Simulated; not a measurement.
An armchair WS2 nanoribbon, N = 11, bare edges, off equilibrium:

```yaml
crystal:
  lattice:
    - [27.00000, 0.00000, 0.00000]
    - [0.00000, 14.50000, 0.00000]
    - [0.00000, 0.00000, 5.50792]
  atoms:
    - { symbol: S, position: [0.20556, 0.39264, 0.66667] }
    - { symbol: W, position: [0.20556, 0.50000, 0.33333] }
    - { symbol: S, position: [0.20556, 0.60736, 0.66667] }
    - { symbol: S, position: [0.26444, 0.39264, 0.16667] }
    - { symbol: W, position: [0.26444, 0.50000, 0.83333] }
    - { symbol: S, position: [0.26444, 0.60736, 0.16667] }
    - { symbol: S, position: [0.32333, 0.39264, 0.66667] }
    - { symbol: W, position: [0.32333, 0.50000, 0.33333] }
    - { symbol: S, position: [0.32333, 0.60736, 0.66667] }
    - { symbol: S, position: [0.38222, 0.39264, 0.16667] }
    - { symbol: W, position: [0.38222, 0.50000, 0.83333] }
    - { symbol: S, position: [0.38222, 0.60736, 0.16667] }
    - { symbol: S, position: [0.44111, 0.39264, 0.66667] }
    - { symbol: W, position: [0.44111, 0.50000, 0.33333] }
    - { symbol: S, position: [0.44111, 0.60736, 0.66667] }
    - { symbol: S, position: [0.50000, 0.39264, 0.16667] }
    - { symbol: W, position: [0.50000, 0.50000, 0.83333] }
    - { symbol: S, position: [0.50000, 0.60736, 0.16667] }
    - { symbol: S, position: [0.55889, 0.39264, 0.66667] }
    - { symbol: W, position: [0.55889, 0.50000, 0.33333] }
    - { symbol: S, position: [0.55889, 0.60736, 0.66667] }
    - { symbol: S, position: [0.61778, 0.39264, 0.16667] }
    - { symbol: W, position: [0.61778, 0.50000, 0.83333] }
    - { symbol: S, position: [0.61778, 0.60736, 0.16667] }
    - { symbol: S, position: [0.67667, 0.39264, 0.66667] }
    - { symbol: W, position: [0.67667, 0.50000, 0.33333] }
    - { symbol: S, position: [0.67667, 0.60736, 0.66667] }
    - { symbol: S, position: [0.73556, 0.39264, 0.16667] }
    - { symbol: W, position: [0.73556, 0.50000, 0.83333] }
    - { symbol: S, position: [0.73556, 0.60736, 0.16667] }
    - { symbol: S, position: [0.79444, 0.39264, 0.66667] }
    - { symbol: W, position: [0.79444, 0.50000, 0.33333] }
    - { symbol: S, position: [0.79444, 0.60736, 0.66667] }
```

Calculation: PBE (plane waves to 420 eV, PAW). Mesh 1×1×6. No spin polarisation, so a magnetic state wasn't tested. One-dimensional cell, images about 11 Å apart. An idealised model, cut from the flat sheet. Values not marked SOC lack spin–orbit coupling. Fermi–Dirac width 0.02 eV.

What forces act on the atoms (eV/Å, in the order given)?


| atom | Fx | Fy | Fz |
|---|---|---|---|
| S1 | -0.629 | 0.466 | -1.040 |
| W2 | 2.293 | 0.000 | 1.955 |
| S3 | -0.629 | -0.466 | -1.040 |
| S4 | -0.573 | -0.098 | -0.165 |
| W5 | -0.469 | 0.000 | 0.628 |
| S6 | -0.573 | 0.098 | -0.165 |
| S7 | 0.064 | -0.333 | -0.008 |
| W8 | 0.138 | 0.000 | -0.169 |
| S9 | 0.064 | 0.333 | -0.008 |
| S10 | -0.046 | -0.349 | 0.039 |
| W11 | 0.061 | 0.000 | -0.111 |
| S12 | -0.046 | 0.349 | 0.039 |
| S13 | 0.004 | -0.352 | 0.005 |
| W14 | -0.055 | 0.000 | 0.054 |
| S15 | 0.004 | 0.352 | 0.005 |
| S16 | 0.000 | -0.349 | -0.002 |
| W17 | 0.000 | 0.000 | -0.035 |
| S18 | 0.000 | 0.349 | -0.002 |
| S19 | -0.004 | -0.352 | 0.005 |
| W20 | 0.055 | 0.000 | 0.054 |
| S21 | -0.004 | 0.352 | 0.005 |
| S22 | 0.046 | -0.349 | 0.039 |
| W23 | -0.061 | 0.000 | -0.111 |
| S24 | 0.046 | 0.349 | 0.039 |
| S25 | -0.064 | -0.333 | -0.008 |
| W26 | -0.138 | 0.000 | -0.169 |
| S27 | -0.064 | 0.333 | -0.008 |
| S28 | 0.573 | -0.098 | -0.165 |
| W29 | 0.469 | 0.000 | 0.628 |
| S30 | 0.573 | 0.098 | -0.165 |
| S31 | 0.629 | 0.466 | -1.040 |
| W32 | -2.293 | 0.000 | 1.955 |
| S33 | 0.629 | -0.466 | -1.040 |
